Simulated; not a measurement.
Three (110) junctions of the zinc blende or diamond type, all on the lattice of Ge.

Plane-wave PAW runs of the program at 420 eV without spin–orbit coupling: superlattices relaxed at PBE give the line-up of the potential, and HSE06 the edges of the strained bulks, on coarser meshes and at the points of PBE's edges. Conduction edges are the lowest valleys, and lattices are PBE's, which mostly lie over measured ones. Materials are held in the type named, stable or not, and perovskites are cubic and untilted by symmetry.

| junction | valence offset (eV) | conduction offset (eV) |
|---|---|---|
| InP less CdS | +1.05 | +0.27 |
| MgSe less InP | -1.46 | +0.71 |

**Question.** What does the direct junction give for MgSe less CdS, and how well does transitivity hold?

**Answer.** Valence -0.18 eV and conduction +1.21 eV. The two steps sum to -0.41 eV for the valence edge, so the direct junction departs by +0.23 eV. The bulk edges cancel in the sum, so the departure lies in the three line-ups (interface dipoles, layer thickness, mesh).
